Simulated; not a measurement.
Consider a 16-atom cell of (Al,Mg,Ti)N started in the wurtzite structure, site fractions Al 0.750, Mg 0.125, Ti 0.125, short-range order -0.18 in the first shell of the mixed sites (0 is random, a negative value favours unlike neighbours), space group Cm at the end. Its start:

```
CELL_PARAMETERS angstrom
     -3.17640     0.00547    -5.06737
      3.17640     0.00547    -5.06737
      3.17640    -5.49661     0.00590
ATOMIC_POSITIONS crystal
  Al 0.91379 0.57843 0.33410
  Al 0.41253 0.07969 0.33410
  Al 0.91852 0.58495 0.83357
  Ti 0.41436 0.08055 0.83381
  Mg 0.83233 0.16802 0.16431
  Al 0.34073 0.66332 0.17742
  Al 0.82881 0.17911 0.66212
  Al 0.34123 0.66669 0.66212
  N  0.72265 0.40246 0.34279
  N  0.24525 0.87986 0.34279
  N  0.72412 0.40875 0.81537
  N  0.22226 0.88856 0.83370
  N  0.14389 0.47563 0.16826
  N  0.62797 0.96340 0.16457
  N  0.14341 0.48266 0.66548
  N  0.64815 0.97793 0.66548
```

Levels used, each named beside its values: PBE (plane waves to 420 eV, PAW); HSE06 (plane waves to 420 eV, PAW). Geometries and values that name no level are of the first. Scalar-relativistic, without spin–orbit coupling; the runs are not spin-polarised; PBE gaps are too small against experiment. Its k-point mesh 5×5×4, Fermi–Dirac width 0.01 eV. HSE06 ran on meshes of its own (3×3×3); its edges and gaps are taken over the mesh and over extra points off it, mostly where PBE has its edges.

Problem. Predict the alloy's volume, bond lengths and gap.

Solution. 
```
Item                                                                                                                                                                                                                      Result
----------------------------------------------  --------------------------------------------------------------------------------------------------------------------------------------------------------------------------------
volume per atom                                                                                                                                                                                                         11.11 Å³
Al–N bonds                                                                                                                                                                          1.917 Å on average, from 1.856 to 1.983 (24)
N–Ti bonds                                                                                                                                                                           1.939 Å on average, from 1.883 to 1.958 (4)
Mg–N bonds                                                                                                                                                                           2.035 Å on average, from 2.011 to 2.091 (4)
check of the structure type                     every cation keeps four N neighbours, as in wurtzite
PBE gap over the mesh and a search of the zone                                                                                                                                                                           2.76 eV
HSE06 gap (3×3×3 mesh)                                                                                                                                                                                                   4.17 eV
```
